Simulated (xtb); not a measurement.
xtb 6.7.1, GFN2-xTB: Nb(O)(F)2(NEt2) (CC[N](CC)[Nb](=[O])([F])[F]), 19 atoms. The geometry is a generated start, not checked to be a minimum at this level.

```
Property                                                                                                       Result
------------------------  -------------------------------------------------------------------------------------------
method                                                                                                       GFN2-xTB
--acc                                                                                                     1 (default)
--etemp (K)                                                                                             300 (default)
detailed input (--input)  none: ANC optimiser, Lindh (1995) Hessian, microcycle=20, maxdispl=1.0, hlow=0.01 (default)
basis functions                                                                                                    52
valence electrons                                                                                                  56
```

```xyz
19

Nb     0.3908     2.1496     0.4146
O      1.9215     2.3118    -0.2728
F      0.2112     2.5074     2.2242
F     -0.9656     2.6184    -0.7760
N      0.3977     0.2031     0.5287
C     -0.7356    -0.4667     1.1678
C     -1.9895    -0.4745     0.2853
C      1.3613    -0.6811    -0.1214
C      1.0555    -0.8361    -1.6147
H     -0.4618    -1.4985     1.4173
H     -0.9642     0.0584     2.1103
H     -2.8295    -0.8852     0.8405
H     -2.2417     0.5430    -0.0252
H     -1.8311    -1.0806    -0.6037
H      2.3523    -0.2162    -0.0144
H      1.3693    -1.6616     0.3708
H      0.9430     0.1618    -2.0493
H      1.8734    -1.3486    -2.1111
H      0.1431    -1.4046    -1.7710
```

Charge 0 and multiplicity 1 are set for this test and not shown to be the ground state.

The structure is relaxed from this start with --opt LEVEL for the levels crude, sloppy, loose, lax, normal, tight, vtight, extreme, once each. Up to the end of the extreme run atoms move by at most 0.54 Å along an axis.

Choose the cheapest level whose final energy lies within 5 meV of that of extreme.

normal: 22 cycles against 31, ending 0.10 meV above.

```
level    cycles  energy above the extreme run (meV)  gradient norm (eV/Å)
-------  ------  ----------------------------------  --------------------
crude         1                                  32                 0.098
sloppy        1                                  32                 0.098
loose         1                                  32                 0.098
lax           1                                  32                 0.098
normal       22                                0.10                 0.014
tight        23                               0.082                 0.012
vtight       29                          under 0.01                0.0030
extreme      31                                   —                0.0020
```
